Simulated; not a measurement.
Consider this model of partly ordered Si41 on bcc W (110). The frame is taken from a snapshot of dynamics held at 832 K (mean kinetic temperature of the stretch 832 K), run with the CHGNet potential and a short-range wall. The film was packed at a set density and make-up, and crystal atoms are held in the hot stages. The stretch lasted under a few ps.

```xyz
77
Lattice="9.5529 0.0000 0.0000 0.0000 9.0065 0.0000 0.0000 0.0000 17.4743" Properties=species:S:1:pos:R:3 pbc="T T T"
W      0.1537     0.0895     0.3257
W      1.6617     2.2889     0.1808
W      0.0694     4.6548     0.1154
W      1.6872     6.7250     0.4107
W      3.1254     0.0346     0.2171
W      4.7368     2.3847     0.2545
W      3.1832     4.6160     0.3095
W      4.7936     6.8848     0.1461
W      6.3071     0.0772     0.2598
W      8.1960     2.3539     0.2204
W      6.4765     4.7037     0.1128
W      8.1046     6.9321     0.3411
W      1.5921     0.0000     2.5516
W      0.0000     2.2516     2.5516
W      1.5921     4.5033     2.5516
W      0.0000     6.7549     2.5516
W      4.7764     0.0000     2.5516
W      3.1843     2.2516     2.5516
W      4.7764     4.5033     2.5516
W      3.1843     6.7549     2.5516
W      7.9607     0.0000     2.5516
W      6.3686     2.2516     2.5516
W      7.9607     4.5033     2.5516
W      6.3686     6.7549     2.5516
W      9.5512     0.1323     4.7284
W      1.5993     2.1313     4.8166
W      0.0449     4.4141     4.7006
W      1.6513     6.5115     5.0769
W      2.9800     8.7313     4.9653
W      4.7029     2.1143     4.8685
W      3.2353     4.2901     4.9142
W      4.9208     6.8103     4.8427
W      6.4038     0.0041     4.9258
W      7.8743     2.1988     4.7973
W      6.5061     4.6124     4.8223
W      8.1067     6.8397     4.8797
Si     5.1825     4.0130     9.4224
Si     4.9738     7.7290     9.0913
Si     4.6272     8.3771     6.7420
Si     1.8109     5.1121    15.8814
Si     0.0348     2.0114     6.6774
Si     6.2770     6.0870     9.7969
Si     7.8235     3.7858     6.7690
Si     0.1554     0.6822     8.6728
Si     4.7414     0.5209    15.8588
Si     1.3369     7.9983     7.0576
Si     8.8379     3.1602     9.5585
Si     8.5132     0.7651    15.8229
Si     2.9923     3.0465    15.5730
Si     9.5242     7.3634    15.7995
Si     1.5819     0.2904    15.6323
Si     5.3077     3.2278    13.6781
Si     3.3443     3.5200    12.3081
Si     1.7801     3.5250     6.8771
Si     4.7958     7.3170    13.9628
Si     3.5277     6.0672     6.7650
Si     3.2215     1.3716     7.0048
Si     4.9117     5.5191    11.9247
Si     5.1220     3.9238     7.0142
Si     1.8992     2.2025     8.7681
Si     6.5527     6.9340    15.6827
Si     6.4456     1.7992     6.8363
Si     3.0695     7.0783    15.5969
Si     3.8442     2.1925    10.1750
Si     9.3174     3.0444    15.5999
Si     8.0908     5.0098    15.7979
Si     6.6819     2.3364    10.1697
Si     6.8788     0.6381     8.6408
Si     3.0812     1.6197    13.5825
Si     5.3290     0.3990    10.7961
Si     9.5386     5.7717     6.9403
Si     6.4767     6.3952     6.8848
Si     5.2681     0.6819    13.5458
Si     8.1787     8.5704     6.7870
Si     6.3422     2.4557    15.7983
Si     8.6757     5.6626     9.1239
Si     4.5490     4.9243    15.6125
```

Level of theory: PBE, scalar-relativistic without spin-orbit coupling (plane waves to 420 eV, PAW). Sampling: a 2×2×1 Γ-centred mesh; Fermi-Dirac width 0.1 eV; no spin polarisation.

Q: What static pressure (without the ions' kinetic part) does the frame have on this sampling and cutoff?

A: 0.96 GPa

Q: Predict the force on each atom.

A: 
```json
[
 {"atom": "W1", "Fx": "-0.79", "Fy": "-0.82", "Fz": "1.73"},
 {"atom": "W2", "Fx": "-0.12", "Fy": "0.30", "Fz": "0.76"},
 {"atom": "W3", "Fx": "0.44", "Fy": "-1.05", "Fz": "3.63"},
 {"atom": "W4", "Fx": "-0.66", "Fy": "1.77", "Fz": "-0.52"},
 {"atom": "W5", "Fx": "1.18", "Fy": "-0.06", "Fz": "0.68"},
 {"atom": "W6", "Fx": "0.25", "Fy": "-0.35", "Fz": "0.69"},
 {"atom": "W7", "Fx": "1.89", "Fy": "-1.45", "Fz": "2.22"},
 {"atom": "W8", "Fx": "0.07", "Fy": "-0.57", "Fz": "1.30"},
 {"atom": "W9", "Fx": "1.81", "Fy": "0.06", "Fz": "0.63"},
 {"atom": "W10", "Fx": "-2.79", "Fy": "0.04", "Fz": "2.35"},
 {"atom": "W11", "Fx": "-1.65", "Fy": "-0.88", "Fz": "1.51"},
 {"atom": "W12", "Fx": "-1.57", "Fy": "-0.65", "Fz": "0.29"},
 {"atom": "W13", "Fx": "0.68", "Fy": "0.06", "Fz": "0.52"},
 {"atom": "W14", "Fx": "0.26", "Fy": "0.49", "Fz": "-0.80"},
 {"atom": "W15", "Fx": "0.15", "Fy": "-0.39", "Fz": "0.28"},
 {"atom": "W16", "Fx": "0.62", "Fy": "0.03", "Fz": "0.90"},
 {"atom": "W17", "Fx": "-0.17", "Fy": "0.14", "Fz": "0.13"},
 {"atom": "W18", "Fx": "0.20", "Fy": "-0.12", "Fz": "-0.48"},
 {"atom": "W19", "Fx": "0.62", "Fy": "0.16", "Fz": "0.22"},
 {"atom": "W20", "Fx": "0.65", "Fy": "-0.06", "Fz": "0.96"},
 {"atom": "W21", "Fx": "-0.22", "Fy": "0.50", "Fz": "-0.12"},
 {"atom": "W22", "Fx": "-0.13", "Fy": "0.45", "Fz": "-0.46"},
 {"atom": "W23", "Fx": "0.10", "Fy": "0.18", "Fz": "-0.63"},
 {"atom": "W24", "Fx": "0.33", "Fy": "0.26", "Fz": "-0.42"},
 {"atom": "W25", "Fx": "0.03", "Fy": "-2.30", "Fz": "0.38"},
 {"atom": "W26", "Fx": "0.79", "Fy": "0.52", "Fz": "-1.51"},
 {"atom": "W27", "Fx": "-0.28", "Fy": "0.11", "Fz": "1.16"},
 {"atom": "W28", "Fx": "-0.46", "Fy": "0.57", "Fz": "-2.25"},
 {"atom": "W29", "Fx": "0.41", "Fy": "1.53", "Fz": "-1.14"},
 {"atom": "W30", "Fx": "0.57", "Fy": "0.62", "Fz": "0.17"},
 {"atom": "W31", "Fx": "0.97", "Fy": "1.25", "Fz": "-0.37"},
 {"atom": "W32", "Fx": "-0.68", "Fy": "-1.22", "Fz": "-2.42"},
 {"atom": "W33", "Fx": "-0.47", "Fy": "-0.39", "Fz": "-1.81"},
 {"atom": "W34", "Fx": "0.54", "Fy": "0.67", "Fz": "-1.48"},
 {"atom": "W35", "Fx": "-1.50", "Fy": "-0.46", "Fz": "-0.66"},
 {"atom": "W36", "Fx": "-0.54", "Fy": "-0.77", "Fz": "-0.90"},
 {"atom": "Si37", "Fx": "-0.03", "Fy": "-0.03", "Fz": "-0.42"},
 {"atom": "Si38", "Fx": "-0.60", "Fy": "1.73", "Fz": "-0.80"},
 {"atom": "Si39", "Fx": "1.16", "Fy": "0.34", "Fz": "1.97"},
 {"atom": "Si40", "Fx": "-1.52", "Fy": "-0.04", "Fz": "-2.84"},
 {"atom": "Si41", "Fx": "-1.12", "Fy": "-0.83", "Fz": "0.63"},
 {"atom": "Si42", "Fx": "0.90", "Fy": "-1.47", "Fz": "0.47"},
 {"atom": "Si43", "Fx": "0.79", "Fy": "0.61", "Fz": "1.52"},
 {"atom": "Si44", "Fx": "-0.54", "Fy": "-0.49", "Fz": "0.43"},
 {"atom": "Si45", "Fx": "-0.22", "Fy": "0.05", "Fz": "-0.27"},
 {"atom": "Si46", "Fx": "-0.09", "Fy": "0.58", "Fz": "0.07"},
 {"atom": "Si47", "Fx": "0.14", "Fy": "0.31", "Fz": "-0.57"},
 {"atom": "Si48", "Fx": "-1.49", "Fy": "-0.30", "Fz": "-2.48"},
 {"atom": "Si49", "Fx": "-0.09", "Fy": "-1.05", "Fz": "0.26"},
 {"atom": "Si50", "Fx": "0.14", "Fy": "-0.41", "Fz": "-1.18"},
 {"atom": "Si51", "Fx": "0.56", "Fy": "0.44", "Fz": "-0.42"},
 {"atom": "Si52", "Fx": "0.27", "Fy": "0.48", "Fz": "-0.21"},
 {"atom": "Si53", "Fx": "0.10", "Fy": "0.48", "Fz": "-1.69"},
 {"atom": "Si54", "Fx": "0.56", "Fy": "2.09", "Fz": "0.06"},
 {"atom": "Si55", "Fx": "0.45", "Fy": "-0.94", "Fz": "-0.74"},
 {"atom": "Si56", "Fx": "-0.52", "Fy": "-0.30", "Fz": "1.54"},
 {"atom": "Si57", "Fx": "0.07", "Fy": "-0.20", "Fz": "-1.26"},
 {"atom": "Si58", "Fx": "-0.02", "Fy": "-0.04", "Fz": "0.72"},
 {"atom": "Si59", "Fx": "-0.57", "Fy": "-0.11", "Fz": "-0.96"},
 {"atom": "Si60", "Fx": "0.63", "Fy": "0.39", "Fz": "1.49"},
 {"atom": "Si61", "Fx": "-0.19", "Fy": "0.37", "Fz": "0.30"},
 {"atom": "Si62", "Fx": "-1.49", "Fy": "0.09", "Fz": "-1.09"},
 {"atom": "Si63", "Fx": "0.11", "Fy": "0.98", "Fz": "0.19"},
 {"atom": "Si64", "Fx": "-0.67", "Fy": "0.94", "Fz": "0.84"},
 {"atom": "Si65", "Fx": "1.54", "Fy": "-0.46", "Fz": "-1.49"},
 {"atom": "Si66", "Fx": "-0.78", "Fy": "0.79", "Fz": "-2.44"},
 {"atom": "Si67", "Fx": "0.62", "Fy": "0.77", "Fz": "0.92"},
 {"atom": "Si68", "Fx": "0.32", "Fy": "-2.06", "Fz": "0.80"},
 {"atom": "Si69", "Fx": "-0.36", "Fy": "-0.06", "Fz": "1.06"},
 {"atom": "Si70", "Fx": "-0.24", "Fy": "0.36", "Fz": "0.39"},
 {"atom": "Si71", "Fx": "-0.05", "Fy": "0.19", "Fz": "-0.36"},
 {"atom": "Si72", "Fx": "0.41", "Fy": "-0.13", "Fz": "0.14"},
 {"atom": "Si73", "Fx": "0.15", "Fy": "-0.39", "Fz": "-0.70"},
 {"atom": "Si74", "Fx": "-0.26", "Fy": "-0.28", "Fz": "0.63"},
 {"atom": "Si75", "Fx": "0.46", "Fy": "0.40", "Fz": "0.35"},
 {"atom": "Si76", "Fx": "-0.50", "Fy": "-0.89", "Fz": "0.33"},
 {"atom": "Si77", "Fx": "1.39", "Fy": "-0.04", "Fz": "0.22"}
]
```
(forces in eV/Å)
